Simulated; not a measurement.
## α-quartz-type GeO2 (metastable phase): band gap by level of theory

No measured gap is used here.

B3LYP, BLYP and LDA+SOC are at the measured cell (13.53 Å³/atom), rVV10 at its own relaxed cell (13.74 Å³/atom), so the order reflects the cells as well as the levels.

**Question.** Put these levels in order of the band gap that they give for α-quartz-type GeO2 (metastable phase), smallest first: B3LYP (VWN-RPA form), BLYP, LDA+SOC, rVV10.

**Answer.** rVV10 (2.91 eV), LDA+SOC (3.27 eV), BLYP (3.45 eV), B3LYP (VWN-RPA form) (5.53 eV)

Computed values are for a static lattice. Levels without +SOC have no spin–orbit coupling; where heavier elements are present it shifts gaps, mostly down, and can invert bands.  Values are at the measured cell (atoms relaxed with PBEsol); rVV10 at the level's own relaxed cell. Cutoffs and k meshes differ between the levels. The program's density-functional and Hartree–Fock values are scalar-relativistic unless marked +SOC, with PAW data made under PBE.
